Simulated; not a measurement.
Take ZnCu in the CsCl type structure (space group Pm-3m, No. 221; a = 2.964 Å) as the base. Axes: x, y, z lie along the cube axes.

The values are results of DFT with PBE, PAW potentials and a 420 eV plane-wave cutoff, no spin-orbit coupling, not measurements.

Modification: a free-standing slab of 5 layers (10 atoms, 2 a layer) is cut normal to [110], with 15 Å of vacuum and the in-plane cell held at bulk.

### Question
How does this affect the change of the spacing d23 from its bulk value of 2.096 Å and excess energy per area of both faces?

### Answer
The change of the spacing d23 from its bulk value of 2.096 Å comes out as +0.1 %; the excess energy per area of both faces (slab less bulk energy over the cell's area: twice a surface energy) is 2.2 J/m² (uncertain by up to 0.1 J/m²).

Slab and bulk use different k-meshes, which limits the precision of the excess energy. Stability against distortions was not tested. All final runs are without spin polarisation.
